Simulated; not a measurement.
Unnamed-code run on the (110) slab of AlSb (cut from a parent of space group no. 216; 8 atoms in the cell): self-consistent single point.

Computed with PBE (plane waves, PAW; the unnamed code).

The change in words: vacuum of 6 angstrom (first run: 14 Å). Reference geometry:
```
AlSb
1.0
    6.12158     0.00000     0.00000
    0.00000     4.32861     0.00000
    0.00000     0.00000    20.49289
Al Sb
4 4
Cartesian
  0.00000   1.08215   9.16430
  3.06079   3.24646   7.00000
  0.00000   1.08215  13.49289
  3.06079   3.24646  11.32859
  1.53039   1.08215   7.00000
  4.59118   3.24646   9.16430
  1.53039   1.08215  11.32859
  4.59118   3.24646  13.49289
```

Reference input (self-consistent single point, DFT, PBE, plane waves, default PAW files): basis.ecutwfc = 30.9 Ry; kpoints.mp_grid.grid = 4 5 1; hamiltonian.xc = pbe; hamiltonian.pseudopotentials = {kind: paw} (the program's default PAW files); scf.occupations.method = fermi_dirac; scf.occupations.width = 0.0007 Ry. This run's input differs from it in these lines:

Unnamed-code input:
```diff
@@ -4,12 +4,12 @@
     - [0.00000000, 4.32861100, 0.00000000]
-    - [0.00000000, 0.00000000, 20.49289400]
+    - [0.00000000, 0.00000000, 12.49288700]
   atoms:
-    - { symbol: Al, position: [0.00000000, 0.25000000, 0.44719400] }
-    - { symbol: Al, position: [0.50000000, 0.75000000, 0.34158200] }
-    - { symbol: Al, position: [0.00000000, 0.25000000, 0.65841800] }
-    - { symbol: Al, position: [0.50000000, 0.75000000, 0.55280600] }
-    - { symbol: Sb, position: [0.25000000, 0.25000000, 0.34158200] }
-    - { symbol: Sb, position: [0.75000000, 0.75000000, 0.44719400] }
-    - { symbol: Sb, position: [0.25000000, 0.25000000, 0.55280600] }
-    - { symbol: Sb, position: [0.75000000, 0.75000000, 0.65841800] }
+    - { symbol: Al, position: [0.00000000, 0.25000000, 0.41337900] }
+    - { symbol: Al, position: [0.50000000, 0.75000000, 0.24013700] }
+    - { symbol: Al, position: [0.00000000, 0.25000000, 0.75986300] }
+    - { symbol: Al, position: [0.50000000, 0.75000000, 0.58662100] }
+    - { symbol: Sb, position: [0.25000000, 0.25000000, 0.24013700] }
+    - { symbol: Sb, position: [0.75000000, 0.75000000, 0.41337900] }
+    - { symbol: Sb, position: [0.25000000, 0.25000000, 0.58662100] }
+    - { symbol: Sb, position: [0.75000000, 0.75000000, 0.75986300] }
 basis:
```

Output (repeated stretches shortened):

```
SCF iter   1: F=—  HF=-28086.231966 eV  |F-HF|=—  |Δ(HF+E_count)|=         —  Δρ=2.39e-3  dr2=6.24e-2  ethr=1.77e-3  ⟨swp⟩=8.1  Hψ=1748  notcnv=0  defer=1
all-band conjugate gradients solve this SCF's bands
preconditioner: auto → Resta (q_TF=auto, 2.116 Å⁻¹)
SCF iter   2: F=—  HF=-28086.220838 eV  |F-HF|=—  |Δ(HF+E_count)|=   1.11e-2  Δρ=1.25e-3  dr2=1.31e-2  ethr=8.67e-5  ⟨swp⟩=3.2  Hψ=609  notcnv=0  defer=27
   [... lines left out ...]
SCF iter   5: F=—  HF=-28086.221666 eV  |F-HF|=—  |Δ(HF+E_count)|=   2.17e-4  Δρ=6.19e-5  dr2=5.76e-5  ethr=3.64e-7  ⟨swp⟩=2.0  Hψ=491  notcnv=0  defer=27
SCF iter   6: F=—  HF=-28086.221677 eV  |F-HF|=—  |Δ(HF+E_count)|=   1.07e-5  Δρ=2.34e-5  dr2=9.06e-6  ethr=8.01e-8  ⟨swp⟩=2.0  Hψ=459  notcnv=0  defer=27
SCF iter   7: F=—  HF=-28086.221682 eV  |F-HF|=—  |Δ(HF+E_count)|=   4.90e-6  Δρ=8.13e-6  dr2=4.63e-7  ethr=1.26e-8  ⟨swp⟩=2.0  Hψ=458  notcnv=0  defer=27
SCF iter   8: F=-28086.221683 eV  HF=-28086.221683 eV  |F-HF|=6.99e-8  |Δ(HF+E_count)|=   9.67e-7  Δρ=2.55e-6  dr2=4.25e-8  ethr=1.39e-10  ⟨swp⟩=13.0  Hψ=1775  notcnv=0
SCF 1 converged in 8 iterations: F = -28086.221683 eV  dr2 = 4.25e-8
Free energy (F): -28086.221683 eV
Internal energy: -28086.221683 eV  (E = F + TS)
E sigma→0 (E₀):  -28086.221683 eV
Fermi energy:    3.197920 eV
--- Forces (eV/Å), atoms counted from 1 ---
  atom   1  Al     0.09225657     0.00000000    -0.01331051
  atom   2  Al    -0.58545182     0.00000000     0.88300685
  atom   3  Al    -0.58545182     0.00000000    -0.88300685
  atom   4  Al     0.09225657     0.00000000     0.01331051
  atom   5  Sb     0.04405699    -0.00000000    -1.12173965
  atom   6  Sb     0.44916112    -0.00000000    -0.51316551
  atom   7  Sb     0.44916112    -0.00000000     0.51316551
  atom   8  Sb     0.04405699    -0.00000000     1.12173965
--- Stress (GPa, compression-positive) ---
        0.575537      -0.000000       0.000000
       -0.000000       1.029838       0.000000
        0.000000       0.000000       1.408033
  P = ⅓ Tr σ = 1.0045 GPa (10.045 kbar)
  The stress holds the Pulay correction. Without it, at fixed plane waves, as pw.x and ABINIT print it: P = 0.9822 GPa
```

The run converged in 8 iterations. Against the reference run the free energy rises by 1.5 meV/atom, the largest force goes from 1.091 to 1.123 eV/Å and the gap on the mesh goes from 0.565 to 0.543 eV.

The starting cell has typed, rounded lattice constants, without a prior relaxation at this level. The slab is cut from that crystal, and its faces are unrelaxed. Its lattice was rescaled by up to half a per cent. Spin-orbit coupling is off. Forces in this geometry exceed 1 eV/Å.
